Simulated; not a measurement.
Consider interstitial H in beta Si3N4 with all lengths changed by -1 %, charge state +1. Method: PBE, PAW (plane waves to 420 eV).

Settings: 84 host sites, the strained lattice (strain from the relaxed PBE one, atoms relaxed), a 2×2×2 k-point mesh shifted by half a step along c, smearing 0.01 eV, spin-restricted, no image-charge correction. No zero-point or tunnelling terms. The charge state is imposed; whether it is stable for some Fermi level was not computed. Sites that were not tried may lie lower. The start lies 0.51 eV above the lowest site run (PBE).

Relaxed starting cell (atoms counted from 1):

```yaml
crystal:
  lattice:
    - [15.17414, 0.00000, 0.00000]
    - [-3.79354, 6.57060, 0.00000]
    - [0.00000, 0.00000, 8.69200]
  atoms:
    - { symbol: Si, position: [0.20334, 0.17300, 0.24978] }
    - { symbol: Si, position: [0.20265, 0.17060, 0.58256] }
    - { symbol: Si, position: [0.20266, 0.17059, 0.91700] }
    - { symbol: Si, position: [0.70399, 0.17623, 0.24978] }
    - { symbol: Si, position: [0.70328, 0.17561, 0.58291] }
    - { symbol: Si, position: [0.70328, 0.17561, 0.91665] }
    - { symbol: Si, position: [0.11637, 0.40572, 0.08312] }
    - { symbol: Si, position: [0.11637, 0.40572, 0.41644] }
    - { symbol: Si, position: [0.11043, 0.39878, 0.74978] }
    - { symbol: Si, position: [0.61725, 0.40837, 0.08327] }
    - { symbol: Si, position: [0.61725, 0.40837, 0.41629] }
    - { symbol: Si, position: [0.61747, 0.40847, 0.74978] }
    - { symbol: Si, position: [0.41405, 0.23335, 0.24978] }
    - { symbol: Si, position: [0.41492, 0.23344, 0.58308] }
    - { symbol: Si, position: [0.41492, 0.23344, 0.91647] }
    - { symbol: Si, position: [0.91362, 0.23384, 0.24978] }
    - { symbol: Si, position: [0.91173, 0.23263, 0.58177] }
    - { symbol: Si, position: [0.91173, 0.23263, 0.91779] }
    - { symbol: Si, position: [0.29694, 0.82635, 0.08379] }
    - { symbol: Si, position: [0.29694, 0.82635, 0.41576] }
    - { symbol: Si, position: [0.29278, 0.83285, 0.74978] }
    - { symbol: Si, position: [0.79715, 0.82798, 0.08342] }
    - { symbol: Si, position: [0.79715, 0.82798, 0.41615] }
    - { symbol: Si, position: [0.79751, 0.82847, 0.74978] }
    - { symbol: Si, position: [0.08649, 0.76605, 0.08327] }
    - { symbol: Si, position: [0.08649, 0.76604, 0.41628] }
    - { symbol: Si, position: [0.08520, 0.76514, 0.74977] }
    - { symbol: Si, position: [0.58824, 0.77108, 0.08414] }
    - { symbol: Si, position: [0.58823, 0.77108, 0.41542] }
    - { symbol: Si, position: [0.58903, 0.77104, 0.74977] }
    - { symbol: Si, position: [0.38399, 0.59291, 0.24978] }
    - { symbol: Si, position: [0.38709, 0.59112, 0.57487] }
    - { symbol: Si, position: [0.38710, 0.59113, 0.92469] }
    - { symbol: Si, position: [0.88381, 0.59522, 0.24978] }
    - { symbol: Si, position: [0.88337, 0.59526, 0.58285] }
    - { symbol: Si, position: [0.88337, 0.59526, 0.91671] }
    - { symbol: N, position: [0.33368, 0.33309, 0.24978] }
    - { symbol: N, position: [0.33352, 0.33213, 0.58332] }
    - { symbol: N, position: [0.33352, 0.33213, 0.91623] }
    - { symbol: N, position: [0.83411, 0.33515, 0.24978] }
    - { symbol: N, position: [0.83317, 0.33521, 0.58251] }
    - { symbol: N, position: [0.83317, 0.33521, 0.91705] }
    - { symbol: N, position: [0.16718, 0.66649, 0.08226] }
    - { symbol: N, position: [0.16718, 0.66650, 0.41728] }
    - { symbol: N, position: [0.16504, 0.66239, 0.74978] }
    - { symbol: N, position: [0.66670, 0.66828, 0.08295] }
    - { symbol: N, position: [0.66670, 0.66828, 0.41661] }
    - { symbol: N, position: [0.66713, 0.66827, 0.74978] }
    - { symbol: N, position: [0.15067, 0.32956, 0.24978] }
    - { symbol: N, position: [0.15055, 0.32924, 0.58520] }
    - { symbol: N, position: [0.15055, 0.32923, 0.91437] }
    - { symbol: N, position: [0.65088, 0.33195, 0.24978] }
    - { symbol: N, position: [0.65035, 0.33136, 0.58308] }
    - { symbol: N, position: [0.65035, 0.33136, 0.91647] }
    - { symbol: N, position: [0.48585, 0.30178, 0.08310] }
    - { symbol: N, position: [0.48585, 0.30177, 0.41646] }
    - { symbol: N, position: [0.48611, 0.30284, 0.74978] }
    - { symbol: N, position: [0.98579, 0.30088, 0.08265] }
    - { symbol: N, position: [0.98579, 0.30089, 0.41692] }
    - { symbol: N, position: [0.98238, 0.29847, 0.74978] }
    - { symbol: N, position: [0.33611, 0.97091, 0.24978] }
    - { symbol: N, position: [0.33733, 0.97025, 0.58354] }
    - { symbol: N, position: [0.33733, 0.97026, 0.91601] }
    - { symbol: N, position: [0.83513, 0.97231, 0.24978] }
    - { symbol: N, position: [0.83464, 0.97154, 0.58280] }
    - { symbol: N, position: [0.83463, 0.97154, 0.91676] }
    - { symbol: N, position: [0.34948, 0.66912, 0.08364] }
    - { symbol: N, position: [0.34948, 0.66911, 0.41591] }
    - { symbol: N, position: [0.34143, 0.65237, 0.74978] }
    - { symbol: N, position: [0.85013, 0.67224, 0.08335] }
    - { symbol: N, position: [0.85013, 0.67224, 0.41621] }
    - { symbol: N, position: [0.85029, 0.67242, 0.74978] }
    - { symbol: N, position: [0.16559, 0.02842, 0.08330] }
    - { symbol: N, position: [0.16559, 0.02842, 0.41626] }
    - { symbol: N, position: [0.16713, 0.02711, 0.74978] }
    - { symbol: N, position: [0.66512, 0.03173, 0.08333] }
    - { symbol: N, position: [0.66513, 0.03173, 0.41623] }
    - { symbol: N, position: [0.66520, 0.03173, 0.74978] }
    - { symbol: N, position: [0.01496, 0.69957, 0.24978] }
    - { symbol: N, position: [0.01458, 0.70001, 0.58286] }
    - { symbol: N, position: [0.01458, 0.70002, 0.91669] }
    - { symbol: N, position: [0.51477, 0.70118, 0.24978] }
    - { symbol: N, position: [0.51581, 0.70539, 0.58380] }
    - { symbol: N, position: [0.51582, 0.70538, 0.91576] }
    - { symbol: H, position: [0.27245, 0.51759, 0.74980] }
```
Cell charge +1.

End state 1 differs by these moves (Å; atoms that move under 0.08 Å are left out):

```json
[
 {"atom": "2", "element": "Si", "Δx": "0.08", "Δy": "0.00", "Δz": "0.00"},
 {"atom": "8", "element": "Si", "Δx": "-0.06", "Δy": "0.04", "Δz": "-0.07"},
 {"atom": "9", "element": "Si", "Δx": "0.00", "Δy": "0.09", "Δz": "0.07"},
 {"atom": "21", "element": "Si", "Δx": "0.08", "Δy": "0.00", "Δz": "0.00"},
 {"atom": "32", "element": "Si", "Δx": "0.00", "Δy": "0.09", "Δz": "0.07"},
 {"atom": "33", "element": "Si", "Δx": "-0.06", "Δy": "0.04", "Δz": "-0.07"},
 {"atom": "50", "element": "N", "Δx": "0.05", "Δy": "0.14", "Δz": "-0.02"},
 {"atom": "62", "element": "N", "Δx": "-0.08", "Δy": "0.04", "Δz": "0.00"},
 {"atom": "69", "element": "N", "Δx": "0.05", "Δy": "0.14", "Δz": "-0.02"},
 {"atom": "75", "element": "N", "Δx": "-0.08", "Δy": "0.04", "Δz": "0.00"},
 {"atom": "85", "element": "H", "Δx": "-0.55", "Δy": "-0.21", "Δz": "-1.45"}
]
```

**Question.** What forward and backward barriers to end state 1 does PBE, PAW give?

**Answer.** forward 0.55 eV, backward 0.55 eV; at the saddle point atom 85 has neighbours 2 N at 1.36; 2 Si at 2.03 Å. The saddle point's order was not checked, and it lies on a symmetry element of the cell, where a band can be held.
